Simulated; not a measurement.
A bare Ag wire along [111], 19 atoms a period, relaxed period 6.949 Å, atoms relaxed at each strain.

```tsv
strain	energy (meV a period)	axial force (nN)
-0.015	+19.7	-0.62
+0.015	+20.9	+0.66
```

Calculation: PBE (plane waves to 420 eV, PAW). Mesh 1×1×10. No spin polarisation. Isolated but for its images some 11 Å away. An idealised model, cut from the bulk lattice. Symmetry and one short period hold its shape; lower forms weren't sought. Values not marked SOC lack spin–orbit coupling. Buckling under compression is shut out by symmetry and the short period. Energies are free energies at a Fermi–Dirac width of 0.05 eV, from the unstrained cell.

Largest distance between nuclei across the axis 6.5 Å.

**Question.** Work out the axial stiffness dF/dε in two ways, and what it means for a modulus.

**Answer.** From the forces: (+0.66 − (-0.62))/0.030 = 42.7 nN. From the energies: (E₊ + E₋)/(ε² c) = 0.0406 eV/(0.015² × 6.949 Å) = 25.97 eV/Å = 41.6 nN. The two agree to within 3 %. A modulus needs an area, which is a convention at this size: a disc as wide as the nuclei (6.5 Å) gives 129 GPa, one 2.5 Å wider 67 GPa.
